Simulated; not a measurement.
```
YN
1.0
    0.00000     2.42808     2.42808
    2.42808     0.00000     2.42808
    2.42808     2.42808     0.00000
N Y
1 1
Direct
  0.00000   0.00000   0.00000
  0.50000   0.50000   0.50000
```

No spin polarisation.

A single point on NbN with a change (Nb → Y), its geometry relaxed with PBEsol.

All numbers come from Kohn–Sham DFT with the r2SCAN functional, run with PAW and 500 eV plane waves, without spin-orbit coupling. Settings: 12×12×12 k-points, 0.05 eV Fermi–Dirac smearing.

Task: Estimate the width of the top valence band.

Result: 2.35 eV.

Task: What band gap does the calculation give?

Result: 0.54 eV.

Task: What is the computed smallest direct gap?

Result: 0.92 eV.

Task: What electron mass does the calculation give?

Result: 1.3 mₑ along k, 0.14 mₑ across (at X).

Single points use the geometry relaxed with PBEsol. Effective masses come from finite differences of ±0.01 Å⁻¹. Along k means along the line from Γ to the band edge. No phonon test of stability was made. The cell was made from NbN by this change: Nb → Y.
